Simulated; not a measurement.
The starting structures come from a database of crystals and need not be the phases stable at ambient conditions.

By PBEsol, the system below comes out a metal.

Number of open channels a spin (the run has no spin polarisation) at the Fermi level over the two-dimensional zone of Sb2Au (Fm-3m, not sure to be the ambient phase, 3 atoms a cell, 26.1 Å³ an atom), current along the normal of (001), in fractions of the in-plane reciprocal vectors; no spin-orbit coupling.

Computed with PBEsol (plane waves, PAW).

```
|55555552000002555555|
|55555572002002755555|
|55555522222222255555|
|55555222522252225555|
|55552225555555222555|
|55722255525255522275|
|92222555525255552222|
|00025555775775555200|
|00022522775772252200|
|00222555555555552220|
|00022522775772252200|
|00025555775775555200|
|92222555525255552222|
|55722255525255522275|
|55552225555555222555|
|55555222522252225555|
|55555522222222255555|
|55555572002002755555|
|55555552000002555555|
|55555559000009555555|
```
Scale: ten equal steps from 0 (start of '0') to 4 (end of '9'), in the order '0123456789'; x runs from -0.500 to 0.450, y from -0.500 (bottom) to 0.450 (top).

Q: The cell's area is 23.04 Å². Estimate the mean number of channels and the conductance per area of one spin.

A: Mean 1.55 channels, 12 % of the zone closed; G/A = 3.874 × 10⁻⁵ S × 1.55 / 23.04 Å² = 0.26 × 10¹⁵ S/m².
